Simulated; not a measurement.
**Thickness series in PtSe2**

Start from PtSe2 in the CdI2 type structure (space group P-3m1, No. 164; layered).

```
PtSe2
1.0
    3.73915     0.00000     0.00000
   -1.86957     3.23820     0.00000
    0.00000     0.00000     4.62953
Pt Se
1 2
Direct
  0.00000   0.00000   0.00000
  0.66667   0.33333   0.27217
  0.33333   0.66667   0.72783
```

Free-standing slabs (3 atom(s) a layer) normal to the stacking axis with 15 Å of vacuum; in-plane cell relaxed.

Computed with PBEsol-D3(BJ), no spin-orbit coupling.

Notes on the quantities. excess energy per area of both faces: slab less bulk energy over the cell's area: twice a surface energy; uncertain by up to 0.1 J/m².

```json
[
 {"variant": "base", "band gap": "zero", "excess energy per area of both faces": "–", "thickness between the outermost nuclei": "–", "shortest interatomic distance": "250.0 pm", "in-plane lattice parameter a": "373.9 pm"},
 {"variant": "1 layer", "band gap": "1.36 eV", "excess energy per area of both faces": "1.07 J/m²", "thickness between the outermost nuclei": "2.62 Å", "shortest interatomic distance": "249.0 pm", "in-plane lattice parameter a": "366.6 pm"},
 {"variant": "2 layers", "band gap": "0.15 eV", "excess energy per area of both faces": "1.2 J/m²", "thickness between the outermost nuclei": "7.34 Å", "shortest interatomic distance": "248.5 pm", "in-plane lattice parameter a": "370.0 pm"},
 {"variant": "3 layers", "band gap": "zero", "excess energy per area of both faces": "1.2 J/m²", "thickness between the outermost nuclei": "11.97 Å", "shortest interatomic distance": "248.9 pm", "in-plane lattice parameter a": "371.4 pm"}
]
```

Slab and bulk use different k-meshes, which limits the precision of the excess energy. With Pt present, leaving out spin-orbit coupling can change the band edges. Whether these cells are dynamically stable was not tested. The final runs are not spin-polarised. The zero or small gap of PtSe2 can change with the level of theory.
